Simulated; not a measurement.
Energy change on adding Co to slab B from Co (hcp): levels of theory

Consider the energy change on adding Co to slab B from Co (hcp). Reaction: cell B + Co (hcp) → cell A. A negative value means that the right-hand side lies lower.

A: a slab of WC (P-6m2) cut along (0001), 37 atoms, hexagonal cell of 8.77 Å (66.5 Å²), symmetry P3m1 within 0.02 Å, 4.9 Å thick under 17 Å of vacuum, in-plane vectors held at the crystal's; planes from bottom to top: W9 | C9 | W9 | C9 | Co, its two faces unlike (dipole correction applied); added, foreign or displaced atoms, above the top plane: Co bound to 3 C at 1.84 Å; against B it holds Co more, on a cell with nine atoms a plane. Spin state of A with PBE: no moments.

B: a slab of WC (P-6m2) cut along (0001), 36 atoms, hexagonal cell of 8.77 Å (66.5 Å²), symmetry P3m1 within 0.02 Å, 4.0 Å thick under 16 Å of vacuum, in-plane vectors held at the crystal's; planes from bottom to top: (W9 | C9) × 2, its two faces unlike (dipole correction applied); all atoms within 0.5 Å of the crystal's sites, so no reconstruction; spin state with PBE: run without spin.

Co (hcp, P6₃/mmc), 2 atoms in the cell; spin state with PBE: parallel moments, net moment 3.2 μB a cell.

The program with PAW potentials; structures come from PBE relaxations, nuclei static, no net charge. The program runs with its default PAW set. Other levels take these structures. The lattices are those relaxed with PBE, so at other levels the solids can be strained, which adds to the spread. Larger cells are relaxed from a start prepared with the learned potential CHGNet, on a coarser mesh till forces fall under 0.03 eV/Å, which some starts already meet. A dispersion term (D3(BJ), or D4 for r2SCAN) was computed beside these levels and is taken off wherever the name lacks it. The PAW files were made for PBE and serve at the other functionals too. Space groups of crystals are read within 0.01 Å. Spin-orbit coupling is left out. Spin states are those reached from the starting moments, not proven ground states. Cell A has symmetry P3m1 within 0.02 Å and got no random move, so less symmetric positions, which may lie lower, weren't tried.

| Method | value (eV) |
|---|---|
| PBE | -1.74 |
| PBE+D3(BJ) | -1.55 |
| LDA | -1.87 |
| PBEsol | … |
| RPBE | -1.72 |

Question: Fill in the missing entries.

Answer: 
- PBEsol, value (eV): -1.80

The levels shown span 0.32 eV, from LDA (-1.87) to PBE+D3(BJ) (-1.55).
